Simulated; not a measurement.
Results of PBEsol-D3(BJ) (plane waves, PAW) for 1T (CdI2-type) VBr2.

Settings: plane-wave cutoff 520 eV, 12×12×6 k mesh (along the axes of the cell as run), Fermi–Dirac smearing 0.01 eV, spin-polarised start, scalar-relativistic PAW data made under PBE.

Properties against volume:

Shape and atoms are relaxed at each volume.

```json
[
 {"V (Å³/atom)": "22.091", "P (GPa)": "1.47", "direct gap at Γ (eV)": "1.925", "smallest gap on the k mesh (eV)": "0.710", "c (Å)": "5.635"},
 {"V (Å³/atom)": "22.551", "P (GPa)": "0.66", "direct gap at Γ (eV)": "1.920", "smallest gap on the k mesh (eV)": "0.782", "c (Å)": "5.701"},
 {"V (Å³/atom)": "23.011", "P (GPa)": "0.00", "direct gap at Γ (eV)": "1.917", "smallest gap on the k mesh (eV)": "0.847", "c (Å)": "5.771"},
 {"V (Å³/atom)": "23.472", "P (GPa)": "-0.54", "direct gap at Γ (eV)": "1.915", "smallest gap on the k mesh (eV)": "0.904", "c (Å)": "5.846"},
 {"V (Å³/atom)": "23.932", "P (GPa)": "-0.97", "direct gap at Γ (eV)": "1.915", "smallest gap on the k mesh (eV)": "0.930", "c (Å)": "5.927"}
]
```

The fundamental gap (0.85 eV at the equilibrium volume, with added k points) lies elsewhere than Γ–Γ.

Note: the magnetic order is ferromagnetic (one V atom per cell), which was assumed, not searched for or taken from measurement, while real VBr2 orders antiferromagnetically at low temperature, so its gaps can differ; the relaxation could not lower the start's symmetry, so the cell can be a saddle point above a distorted one.

Spin–orbit coupling is not included.
